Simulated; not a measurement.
Base system: FeS$_{2}$ (space group Pa-3, No. 205; a = 5.404 Å; non-magnetic).

All numbers come from an electronic-structure code, r2SCAN, PAW, cutoff 500 eV, scalar-relativistic without spin-orbit coupling, earlier PAW set.

For the base:

* **Lattice parameter a**: 5.404 Å

One thing is altered: a hydrostatic pressure of 5 GPa.

Problem. What does the calculation give for the lattice parameter a after the change?

Solution. The lattice parameter a shrinks by 0.054 Å to 5.350 Å.

Load acts through the strain it causes; cell and atoms are relaxed under it. No phonon test of stability was made. Competing high-pressure phases were not computed. Seeded moments were not kept for the base. The final runs are not spin-polarised.
